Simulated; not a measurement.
The parent structure is BeTe in the zinc blende structure (space group F-43m, No. 216; a = 5.6635 Å). Axes: x, y, z lie along the cube axes.

Calculations: PBE, scalar-relativistic without spin-orbit coupling.

Modification: tensor shear ε_xy = +1.71 % (engineering shear γ = 0.0342), atoms relaxed at fixed cell.

Q: Predict the stress tensor and what it implies for the stiffness.

A: Stress of the strained cell less that of the base (GPa, compression positive):
```
   0.07   -1.69    0.00
  -1.69    0.07    0.00
   0.00    0.00   -0.01
```

Then −Δσ/γ with γ = 2ε = 0.0342 gives secant stiffness values (nonlinear terms included at this strain): C66 ≈ 50 GPa.

As a check, the harmonic strain energy −½ V₀ Δσ:ε is 4.1 meV/atom; the computed energy rise is 4.1 meV/atom.

Whether these cells are dynamically stable was not tested.
